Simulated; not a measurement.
A working input for a (110) slab of Y (cut from a parent of space group no. 194; 6 atoms in the cell) (DFT, LDA (PW92), plane waves, PAW files made with PBE):

Input:
```yaml
crystal:
  lattice:
    - [5.879160, 0.000000, 0.000000]
    - [0.000000, 6.309116, 0.000000]
    - [0.000000, 0.000000, 17.642600]
  atoms:
    - { symbol: Y, position: [0.743787, 0.076883, 0.401273] }
    - { symbol: Y, position: [0.263924, 0.417581, 0.402088] }
    - { symbol: Y, position: [0.753891, 0.591694, 0.495940] }
    - { symbol: Y, position: [0.259262, 0.910586, 0.499639] }
    - { symbol: Y, position: [0.750404, 0.078530, 0.602314] }
    - { symbol: Y, position: [0.228732, 0.424726, 0.598746] }
kpoints:
  mp_grid: { grid: [6, 5, 1] }
hamiltonian:
  xc: lda
  pseudopotentials: { paw: { folder: ./paw }, kind: paw }
scf:
  occupations: { method: gaussian, width: 0.272 }
output:
  forces: true
  eigenvalues: true
  stress: true
```

The run converged in 11 iterations: free energy E − TS (on the zero of these files) -22467.7540 eV; Fermi level (on the code's own zero) 0.70 eV; pressure averaged over the cell with its vacuum -1.93 GPa; largest force (vector length) 0.849 eV/Å. Each of these slips is then made, one at a time:

(1)
```diff
-  occupations: { method: gaussian, width: 0.272 }
+  occupations: { type: gaussian, width: 0.272 }
```

(2)
```diff
-    - { symbol: Y, position: [0.743787, 0.076883, 0.401273] }
-    - { symbol: Y, position: [0.263924, 0.417581, 0.402088] }
-    - { symbol: Y, position: [0.753891, 0.591694, 0.495940] }
-    - { symbol: Y, position: [0.259262, 0.910586, 0.499639] }
-    - { symbol: Y, position: [0.750404, 0.078530, 0.602314] }
-    - { symbol: Y, position: [0.228732, 0.424726, 0.598746] }
+    - { symbol: Y, position: [4.372843, 0.485064, 7.079499] }
+    - { symbol: Y, position: [1.551651, 2.634567, 7.093878] }
+    - { symbol: Y, position: [4.432246, 3.733066, 8.749671] }
+    - { symbol: Y, position: [1.524243, 5.744993, 8.814931] }
+    - { symbol: Y, position: [4.411745, 0.495455, 10.626385] }
+    - { symbol: Y, position: [1.344752, 2.679646, 10.563436] }
```

**Question.** How does each altered input end?

**Answer.** 
(1) A keyword that the program does not know. The program stopped before any SCF iteration.
```
Error: YAML parse error: error: line 19 column 18: unknown field `type`, expected one of method, width, conduction_electrons, values, excite
  --> <input>:19:18
   |
17 |   pseudopotentials: { paw: { folder: ./paw }, kind: paw }
18 | scf:
19 |   occupations: { type: gaussian, width: 0.272 }
   |                  ^ unknown field `type`, expected on [...]
```

(2) Fractional and Cartesian coordinates mixed up. The run converged in 26 iterations without an error; against the sound input the free energy goes up by 21.8 eV/atom and the largest force goes from 0.849 to 261.3 eV/Å.

The starting cell comes from a database of computed structures (which also holds hypothetical and non-ambient phases and stackings), without a prior relaxation at this level. The slab is cut from that crystal, and its faces are unrelaxed. Its atoms were displaced at random.

Left out of this page: 2 runs of the series stopped by limits of time or memory; 3 runs of the series outside the window shown, repeating another row's setting, or not comparable.
